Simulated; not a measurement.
Structures of equal composition on the (111) surface of diamond (C plane on top): (√3x√3)R30° Bi adatom at H3; (√3x√3)R30° Bi adatom at T4. The slabs share one bottom face, and each structure is named by its start. These are constructed structures in small cells; real faces may alloy, dewet or reconstruct in larger ones, and not all known structures of the face are among them. Slabs of about 9 Å, Fermi-Dirac smearing of 0.025 eV. Bottom of the slabs: H caps. Relaxed from the named starts with such symmetry as they have, on meshes of like density; energies extrapolated to zero smearing; spin only where a row says so; no spin-orbit coupling, no U. Brackets mark spin-polarised runs, whose order is one that fits the cell. Where a second, spin-polarised start was run, the lower counts.

The numbers are results of PBE (plane waves to 420 eV, PAW), not measurements.

Task: Order them by energy per 1x1 cell (lowest first) at the level PBE.

Result: (√3x√3)R30° Bi adatom at T4 (0.000 eV), (√3x√3)R30° Bi adatom at H3 (0.100 eV)
